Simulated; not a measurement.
MgS 7H (hccchhh) (a stacking that need not occur in nature), space group P3m1.

```xyz
14
Lattice="4.0420 0.0000 0.0000 -2.0210 3.5004 0.0000 0.0000 0.0000 22.8706" Properties=species:S:1:pos:R:3 pbc="T T T"
Mg     0.0000     0.0000    -0.0187
S      0.0000     0.0000     2.4480
Mg     0.0000     4.6673     3.2387
S      0.0000     4.6673     5.7132
Mg     0.0000     2.3336     6.5190
S      0.0000     2.3336     8.9928
Mg     0.0000     0.0000     9.7983
S      0.0000     0.0000    12.2721
Mg     0.0000     4.6673    13.0781
S      0.0000     4.6673    15.5441
Mg     0.0000     0.0000    16.3353
S      0.0000     0.0000    18.8020
Mg     0.0000     4.6673    19.5936
S      0.0000     4.6673    22.0603
```

The numbers are results of PBE (plane waves to 420 eV, PAW), not measurements. Scalar-relativistic, without spin–orbit coupling; PBE gaps are too small against experiment. Its k-point mesh 9×9×2, Fermi–Dirac width 0.01 eV.

Question: List the levels next to the gap at Γ of this cell's own (folded) zone, from the top of the valence band (the table ends after a fixed count of bands, which can cut a degenerate set).

Answer: 
```
band  E − E_v (eV)
----  ------------
v4          -0.126
v3          -0.039
v2          -0.039
v1           0.000
c1           3.368
c2           4.184
c3           4.198
c4           4.785
```
